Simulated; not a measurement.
The crystal is the cubic spinel (γ) phase of silicon nitride, which is made at high pressure.

# Evanescent states of Si3N4 (Fd-3m, 14 atoms a cell, 8.3 Å³ an atom) along the normal of (001)

Method: r2SCAN (plane waves, PAW).

No gap correction and no spin-orbit coupling; mid-gap is the computed energy nearest the middle.

Energies count from the valence-band top; κ is the least over a 6×6 mesh across the current.

```
E (eV)  κ (1/Å)  where
------  -------  -----
0.10      0.111      Γ
0.28      0.176      Γ
0.47      0.220      Γ
0.67      0.254      Γ
0.85      0.282      Γ
1.04        ___      Γ
1.24        ___      Γ
1.43        ___      Γ
1.61        ___      Γ
1.80        ___      Γ
2.00        ___      Γ
2.19        ___      Γ
2.38        ___      Γ
2.56        ___      Γ
2.75        ___      Γ
2.94        ___      Γ
3.13      0.267      Γ
3.33      0.238      Γ
3.52      0.204      Γ
3.71      0.162      Γ
3.90      0.103      Γ
```

Some entries are withheld; supply them.


- 1.04, κ (1/Å): 0.306
- 1.24, κ (1/Å): 0.326
- 1.43, κ (1/Å): 0.344
- 1.61, κ (1/Å): 0.359
- 1.80, κ (1/Å): 0.371
- 2.00, κ (1/Å): 0.382
- 2.19, κ (1/Å): 0.381
- 2.38, κ (1/Å): 0.378
- 2.56, κ (1/Å): 0.348
- 2.75, κ (1/Å): 0.320
- 2.94, κ (1/Å): 0.294
